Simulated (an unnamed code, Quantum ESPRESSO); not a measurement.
**Code comparison for InOF₂ (C2, 4 atoms in the cell)**

Relaxation of cell and atoms, without spin polarisation, although the cell has an odd number of electrons (a magnetic state was not tried).

```
InOF2
1.0
    3.19973    -2.64033     0.00000
    3.19973     2.64033     0.00000
   -0.56157     0.00000     3.97874
In O F
1 1 2
Direct
  0.99417   0.00583   0.00000
  0.14724   0.85276   0.50000
  0.49040   0.12282   0.12423
  0.87718   0.50960   0.87577
```

Shared settings, as the unnamed code writes them: kpoints.mp_grid.grid = 4 4 4; scf.occupations.method = fermi_dirac; scf.occupations.width = 0.02 eV. Potentials and cutoffs stand in the table.

```tsv
code	model	final volume (Å³/atom)	cutoff
unnamed code	PBEsol, PAW files made with PBE	18.04	default
Quantum ESPRESSO	PBEsol, GBRV 1.5 ultrasoft (PBESOL) pseudopotentials	14.47	40 Ry
```

The two relaxations ended in different structures from the same start: the unnamed code's in an open, nearly cubic framework, Quantum ESPRESSO's in a denser, distorted cell with atomic positions close to the starting ones. The 3.57 Å³/atom between them is thus a difference between two structures, and doesn't measure how well the programs agree for one structure.

The programs treat the finite-basis stress differently while the cell relaxes: the unnamed code adds an estimate of it.

The shared mesh is coarse (it stands for a supercell whose shortest vector is 16 Å), so the values are not converged in it.

The starting cell comes from a database of computed structures (which also holds hypothetical and non-ambient phases and stackings), without a prior relaxation at this level. Its lattice was rescaled by a random factor within 2.5 % of one.

Left out of this page: SIESTA (failed or unconverged).

Keys are those of the unnamed code.
